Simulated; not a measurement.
SrCl2, response to strain

The reference is SrCl2 in the fluorite structure (space group Fm-3m, No. 225).

```
SrCl2
1.0
    0.00000     3.45392     3.45392
    3.45392     0.00000     3.45392
    3.45392     3.45392     0.00000
Sr Cl
1 2
Cartesian
  0.00000   0.00000   0.00000
  1.72696   1.72696   1.72696
  5.18088   5.18088   5.18088
```

Cartesian axes are those of the cell as printed.

Strains are applied to the cell and any free atomic positions relax; under biaxial strain the out-of-plane vector relaxes too.

Computed with Kohn–Sham DFT with the PBEsol functional, run with PAW and 420 eV plane waves, without spin-orbit coupling.

Notes on the quantities. energy relative to the base: free energy F.

```json
[
 {"biaxial strain, plane normal [001], relaxed out of plane (%)": "-3", "energy relative to the base (meV/atom)": "13.4"},
 {"biaxial strain, plane normal [001], relaxed out of plane (%)": "-2.5", "energy relative to the base (meV/atom)": "?"},
 {"biaxial strain, plane normal [001], relaxed out of plane (%)": "-2", "energy relative to the base (meV/atom)": "5.9"},
 {"biaxial strain, plane normal [001], relaxed out of plane (%)": "-1.5", "energy relative to the base (meV/atom)": "3.3"},
 {"biaxial strain, plane normal [001], relaxed out of plane (%)": "-1", "energy relative to the base (meV/atom)": "1.4"},
 {"biaxial strain, plane normal [001], relaxed out of plane (%)": "-0.5", "energy relative to the base (meV/atom)": "0.4"},
 {"biaxial strain, plane normal [001], relaxed out of plane (%)": "0", "energy relative to the base (meV/atom)": "0.0"}
]
```

Q: Fit ΔE = Aε² + Bε³ (ε in %) to the rows shown and predict the withheld row.

A: Least squares on the printed values gives A = 1.44 and B = -0.018 meV/atom (largest residual 0.1 meV/atom); this predicts 9.3 meV/atom, and the run gives 9.2 meV/atom, in agreement.

No phonon test of stability was made.
